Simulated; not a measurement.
For ZnS (P6₃mc, No. 186, 12 atoms in the cell; start COD 9013162; 6H polytype, a stacking variant between zincblende and wurtzite), PBE (PAW) gives:

```
Quantity                              Value
-----------------------------  ------------
lattice parameter a                 3.848 Å
lattice parameter c                18.876 Å
cohesive energy                2.90 eV/atom
band gap at the measured cell       2.16 eV
```

Question: What does r²SCAN (plane waves, PAW) give for the same quantities?

Answer: 
- lattice constant a: 3.810 Å (falls by 1.0 %)
- lattice parameter c: 18.695 Å (decreases by 1.0 %)
- cohesive energy: 3.19 eV/atom (increases by 0.29 eV/atom)
- band gap at the measured cell: 2.72 eV (goes up by 0.56 eV)

Changes are worked out from the printed values.

Unless a cell is named, each level is at its own relaxed cell (PBE 20.17, r²SCAN 19.58 Å³/atom).

Density-functional gaps are differences of (generalised) Kohn–Sham levels.

Caveats: the relaxation could not lower the start's symmetry, so the cell can be a saddle point above a distorted one (PBE, r²SCAN). The program's density-functional and Hartree–Fock values are scalar-relativistic unless marked +SOC, with PAW data made under PBE.
